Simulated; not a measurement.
# Zone-centre phonon calculation of PbS (Fm-3m, 2 atoms in the cell) at several settings

```xyz
2
Lattice="0.0000 2.9739 2.9739 2.9739 0.0000 2.9739 2.9739 2.9739 0.0000" Properties=species:S:1:pos:R:3 pbc="T T T"
Pb     0.0000     0.0000     0.0000
S      2.9739     2.9739     2.9739
```

Base: the program with PBE. Its settings: kpoints.mp_grid.grid = 8 8 8; hamiltonian.xc = pbe; hamiltonian.pseudopotentials = {kind: paw} (the program's default PAW files); scf.occupations.method = gaussian; scf.occupations.width = 0.0015 Ry. Starting volume 26.30 Å³ per atom.

Each line gives the change from the base single point and the result:

- phonons.method: default → dfpt: zone-centre frequencies (cm⁻¹; negative means imaginary) 0, 0, 0, 63, 63, 63.
- scf.occupations.method: gaussian → fixed; scf.occupations.width: 0.0015 Ry → default; phonons.method: default → dfpt; phonons.dielectric: default → true; phonons.rigid_motions: default → translations: zone-centre frequencies (cm⁻¹; negative means imaginary) 0, 0, 0, 63, 63, 63; ε∞ at this k-point mesh, which may be far from converged in small-gap cells (xx, yy, zz) 16.8, 16.8, 16.8; Born charges at this mesh (mean of the diagonal, e) Pb 4.42, S -4.42.
- hamiltonian.xc: pbe → lda; scf.occupations.method: gaussian → fixed; scf.occupations.width: 0.0015 Ry → default; phonons.method: default → dfpt; phonons.dielectric: default → true; phonons.rigid_motions: default → translations [DFT, LDA (PW92), plane waves, default PAW files made with PBE]: zone-centre frequencies (cm⁻¹; negative means imaginary) -24, -24, -24, 0, 0, 0; ε∞ at this k-point mesh, which may be far from converged in small-gap cells (xx, yy, zz) 19.2, 19.2, 19.2; Born charges at this mesh (mean of the diagonal, e) Pb 4.48, S -4.48.

The starting cell has typed, rounded lattice constants, without a prior relaxation at this level. Its lattice was rescaled by a random factor within 2.5 % of one.

Frequencies and response belong to this unrelaxed cell, so the imaginary LDA modes don't show that PbS is unstable at LDA's own lattice constant. The frequencies leave out LO–TO splitting: the three equal optical values are the transverse ones, and the longitudinal mode of this polar crystal lies higher.

Keys are those of the program.
